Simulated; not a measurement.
## Element substitutions in MgTe

The parent structure is MgTe in the zinc blende structure (space group F-43m, No. 216; a = 6.4384 Å).

Each row replaces one element on all its sites; cell and atoms are relaxed.

The values are results of PBEsol (plane waves to 420 eV, PAW, scalar-relativistic without spin-orbit coupling), earlier PAW set, not measurements.

| change | band gap | density |
|---|---|---|
| base | 2.35 eV | 3.78 g/cm³ |
| Te → Se | 2.52 eV | 3.28 g/cm³ |
| Te → Sn | zero | 3.42 g/cm³ |
| Te → Rh | zero | 4.67 g/cm³ |
| Te → Cu | zero | 2.98 g/cm³ |

With Te present, leaving out spin-orbit coupling can change the band edges. Whether these cells are dynamically stable was not tested. As relaxed here, MgSn, MgRh and MgCu are hypothetical phases, not in the database extracts checked. For MgSe in this form, whether it has been made was not checked. All final runs are without spin polarisation. MgRh has a high density of states at the Fermi level and may be magnetic at this level. This is not the structure that MgSe has at room temperature and ambient pressure.

The program is an electronic-structure code.
